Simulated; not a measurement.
Surface dipole of H on the unreconstructed (111) surface of fcc Pt against coverage, at the site 'hollow Pt-Pt-Pt over Pt at depth 4.6 Å', the lowest in the largest cell among the sites where it stayed whole and in place in three cells or more (slabs this thin don't tell apart sites within some 0.05 eV). Each cell holds one H; the change of the work function counts from the clean slab in the same cell, the adsorption energy from ½ H2(g) (no zero-point or thermal terms).

The numbers are results of PBE (plane waves to 420 eV, PAW), not measurements.

Slabs of 4 planes (6.9 Å), the lower half held, dipole-corrected, Fermi-Dirac smearing 0.1 eV, no spin-orbit coupling.

```json
[
 {"area an adsorbate A (Å²)": "27.3", "k-mesh": "6x6", "Δφ (eV)": "-0.10", "E_ads (eV)": "-0.46", "height (Å)": "0.86", "moment of the cell (μB)": "no spin"},
 {"area an adsorbate A (Å²)": "13.6", "k-mesh": "6x12", "Δφ (eV)": "-0.21", "E_ads (eV)": "-0.43", "height (Å)": "0.89", "moment of the cell (μB)": "no spin"},
 {"area an adsorbate A (Å²)": "6.8", "k-mesh": "12x12", "Δφ (eV)": "-0.54", "E_ads (eV)": "-0.38", "height (Å)": "0.90", "moment of the cell (μB)": "no spin"}
]
```

Problem. Work out the dipole that each adsorbate adds along the outward normal, from the Helmholtz relation, and say how it changes with coverage.

Solution. A sheet of dipoles p at n = 1/A per area shifts the vacuum level, Δφ = −e n p/ε₀, so p = −ε₀ A Δφ/e with ε₀ = 0.005526 e/(V·Å) and 1 e·Å = 4.803 D. A = 27.3 Å²: p = 0.015 e·Å = 0.07 D. A = 13.6 Å²: p = 0.016 e·Å = 0.08 D. A = 6.8 Å²: p = 0.020 e·Å = 0.10 D. The dipole points out of the surface at the lowest coverage (positive end outward, lowering the work function) and reaches 135 % of that size in the densest layer.

Topping's model of dipoles that weaken each other is not fitted: it wants three cells n × n with a clear dipole that keeps its sign and shrinks with coverage.

Binding. From the thinnest to the densest layer E_ads moves by 0.08 eV: binding is weaker in the densest layer. The k-meshes are equally dense in all three cells, but the slabs are thin, which leaves some hundredths of an eV open.
